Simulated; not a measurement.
Consider a periodic stack without vacuum, NbP (1 0 0) on silicon (1 1 1) (film strained to the substrate, started from cuts of the bulks and a machine-learned relaxation; slabs Si60 and Nb24P24, which can lie off the formulas): substrate slab Si60, film Nb24P24, surface cells [[-3, 3], [-1, -1]] and [[0, 1], [-2, 0]], film strained by +0.1 and +1.5 %, outermost planes Si/Si and NbP/NbP as cut, which need not be the usual terminations and can put a slab off its formula. Its start:

```xyz
108
Lattice="11.6036 0.0000 -0.0658 0.0000 6.6994 -0.0114 -0.3139 1.3489 25.6240" Properties=species:S:1:pos:R:3 pbc="T T T"
Si     9.2338     3.7366     1.6635
Si     5.5785     3.4573     1.6892
Si     7.3465     0.4095     1.5528
Si     1.6242     3.9619     1.7289
Si     3.6594     0.4092     1.2175
Si    -0.3992     0.5212     1.8182
Si     9.3161     5.9543     0.9583
Si     5.6302     5.6094     1.0172
Si     7.4918     2.5233     0.3715
Si     1.4954     6.2142     0.9436
Si     3.4902     2.8537     0.8283
Si    -0.3225     2.7894     1.0627
Si     9.3866     1.5623     4.8378
Si     5.5328     1.5360     4.7882
Si     7.4794     4.9218     4.7984
Si     1.7058     1.5726     4.8112
Si     3.6238     4.9524     4.7738
Si    -0.2731     4.9138     4.8873
Si     9.3837     3.7808     4.0315
Si     5.5506     3.7560     4.0387
Si     7.4649     0.4516     3.9810
Si     1.6697     3.8340     4.0808
Si     3.6170     0.4557     3.8708
Si    -0.2778     0.4620     4.1499
Si     9.4595     6.0411     7.9991
Si     5.5902     6.0715     7.9180
Si     7.5284     2.7218     7.9574
Si     1.7142     6.0574     7.9835
Si     3.6471     2.7170     7.9266
Si    -0.2243     2.6920     8.0553
Si     9.4468     1.5760     7.2039
Si     5.5823     1.5968     7.1516
Si     7.5259     4.9475     7.1630
Si     1.7056     1.5856     7.1924
Si     3.6429     4.9565     7.1480
Si    -0.2288     4.9206     7.2523
Si     9.4580     3.8477    11.3342
Si     5.6054     3.8722    11.0075
Si     7.5818     7.2340    11.0523
Si     1.7318     3.8164    11.1029
Si     3.7009     7.2043    11.0641
Si    -0.1734     7.1504    11.2477
Si     9.5014     6.0346    10.3890
Si     5.6267     6.1086    10.2677
Si     7.5758     2.7689    10.3217
Si     1.7392     6.0673    10.3555
Si     3.6663     2.7278    10.2805
Si    -0.2392     2.6937    10.4606
Si     9.6577     1.4731    14.4447
Si     5.7272     1.8328    14.1998
Si     7.1923     5.4279    14.2293
Si     1.9366     1.5192    14.2717
Si     3.6043     4.9656    14.1875
Si    -0.0782     4.7391    14.4744
Si     9.3616     3.9684    14.1404
Si     5.5661     3.9938    13.3345
Si     7.6706     7.5021    13.3952
Si     1.7545     3.7422    13.4574
Si     3.8276     7.2125    13.4123
Si    -0.0592     7.0096    13.7422
Nb     7.8793     4.4030    16.3916
Nb     7.7885     1.0303    16.1867
Nb    10.5867     6.2598    16.2330
Nb    10.6330     2.9353    16.3051
P      8.7477     6.1778    17.9436
P      8.7686     2.7238    17.9677
P      0.0553     4.5838    17.9524
P      0.0511     1.1951    17.9240
Nb     1.9787     6.2258    17.9512
Nb     1.9789     2.8987    17.9559
Nb     4.9559     4.4656    17.9393
Nb     4.9051     1.0973    17.8927
P      3.0287     4.6033    16.3323
P      2.8340     1.2213    16.3211
P      5.9209     6.0356    16.2526
P      5.9251     2.7287    16.2954
Nb     7.8218     4.4933    19.6087
Nb     7.8131     1.1408    19.6390
Nb    10.7155     6.2054    19.5619
Nb    10.7297     2.8458    19.5668
P      8.8077     6.1769    21.2714
P      8.8030     2.8845    21.2702
P      0.1062     4.4896    21.2813
P      0.1093     7.8640    21.2662
Nb     2.0346     6.1604    21.2569
Nb     2.0414     2.8344    21.2633
Nb     4.9586     4.5541    21.2566
Nb     4.9405     7.8887    21.2609
P      3.0041     4.5276    19.5993
P      2.9945     1.1782    19.5957
P      5.8917     6.1886    19.5884
P      5.8884     2.8044    19.5963
Nb     7.8880     4.5806    23.0612
Nb     7.8108     7.9374    22.8753
Nb    10.8047     6.1642    22.8731
Nb    10.7417     2.8123    22.9096
P      8.9340     6.4196    24.5171
P      8.7982     2.8092    24.6249
P      0.1753     4.4281    24.5813
P      0.2565     7.7864    24.4973
Nb     2.1728     6.0627    24.6231
Nb     2.1653     2.7559    24.5699
Nb     5.0176     4.6734    24.6492
Nb     4.8825     8.0331    24.4741
P      3.0699     4.4777    22.9120
P      2.9883     7.8053    22.8760
P      5.9296     6.2633    22.9647
P      5.9259     2.9644    22.9321
```

The start was prepared with a machine-learned potential, and the result is one local minimum, with the in-plane cell held and forces under 0.04 eV/Å; the film can end far from its bulk form.

Level of theory: PBE (plane waves to 420 eV, PAW). Scalar-relativistic, without spin–orbit coupling; the runs are not spin-polarised; PBE gaps are too small against experiment. Its k-point mesh 3×4×1, Fermi–Dirac width 0.05 eV.

Task: Predict the relaxed interface.

Result: interface area: 77.7 Å²
period: 25.56 Å
heights between the nearest atoms of the two slabs at the two interfaces: 1.84 and 1.29 Å
Nb–Si contacts across the interfaces within 1.22 times the sum of covalent radii: 26, mean 2.85 Å
P–Si contacts across the interfaces within 1.22 times the sum of covalent radii: 8, mean 2.30 Å
